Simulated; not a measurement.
The complex Ta vacancy + N vacancy in metastable rock-salt TaN (the Ta site; N 2.21 Å away) and its isolated parts, neutral cells.

Method: PBE, PAW (plane waves to 420 eV). Cell and caveats: 64-site cell; 4×4×4 shifted k-points; no spin–orbit coupling; finite-size errors of tenths of an eV; the relaxation kept the symmetry of the starting site.

```
defect                  charge  E_f, elements as references (eV)
----------------------  ------  --------------------------------
Ta vacancy                   0                             -1.58
N vacancy                    0                              0.09
Ta vacancy + N vacancy       0                             -1.54
```

Binding energy, the parts less the complex: -1.58 + 0.09 − (-1.54) = 0.05 eV, within the error of this cell, so no clear binding.
